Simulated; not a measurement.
# WC under a change: x(S) = 0.75, 8 atoms, C2

The parent structure is WC (space group P-6m2, No. 187; a = 2.899 Å, c = 2.828 Å).

The other end (x = 1) is CS (space group P-6m2, No. 187; a hypothetical phase, not in the database extracts checked): 9.99 Å³/atom, gap zero; this end may not be an ambient phase.

The change: a fraction x = 0.75 of the W sites is given to S, ordered in a cell of 8 atoms (starting symmetry C2) and fully relaxed. The WC-type framework did not survive the relaxation: the carbon atoms paired up (C–C 1.454 Å, now the shortest distance, where WC has W–C) and formed short C–S bonds of about 1.75 to 1.80 Å. The mixing energy and the volume deviation below therefore reflect this rebuilding, measured against a hypothetical WC-type CS, and not a solid solution on the WC lattice.

Method: PBEsol/PAW, no spin-orbit coupling, earlier PAW set. Γ-centred 12×12×7 mesh, Fermi–Dirac width 0.05 eV, for the changed cell.

```json
[
 {"quantity": "volume per atom", "base": "10.29 Å³", "changed": "12.46 Å³", "shift": "+2.17 Å³"},
 {"quantity": "shortest interatomic distance", "base": "2.191 Å", "changed": "1.454 Å", "shift": "-0.737 Å"},
 {"quantity": "band gap", "base": "zero", "changed": "zero", "shift": "–"},
 {"quantity": "mixing energy (to 0.01 eV only: unlike meshes or grids) (against an end that may be hypothetical)", "base": "–", "changed": "-0.90 eV/atom", "shift": "–"},
 {"quantity": "deviation of the volume from the linear (Vegard-type) interpolation", "base": "–", "changed": "+23.8 %", "shift": "–"}
]
```

Final structure:

```
WC4S3
1.0
    3.14526    -2.45399     0.00000
    3.14526     2.45399     0.00000
   -0.13497     0.00000     6.45622
S W C
3 1 4
Direct
  0.08411   0.99863   0.76752
  0.00137   0.91589   0.23248
  0.52340   0.47660   0.00000
  0.38336   0.61664   0.50000
  0.73722   0.33595   0.24297
  0.40837   0.13521   0.63692
  0.86479   0.59163   0.36308
  0.66405   0.26278   0.75703
```

Cost of the whole job for the changed cell (relaxation, final SCF and bands): roughly 30 core-minutes.

Each cell is one ordered arrangement of few atoms, which overstates ordering effects compared with a random alloy. With W present, leaving out spin-orbit coupling can change the band edges. No phonon test of stability was made. All final runs are without spin polarisation. WC4S3 has a high density of states at the Fermi level and may be magnetic at this level.
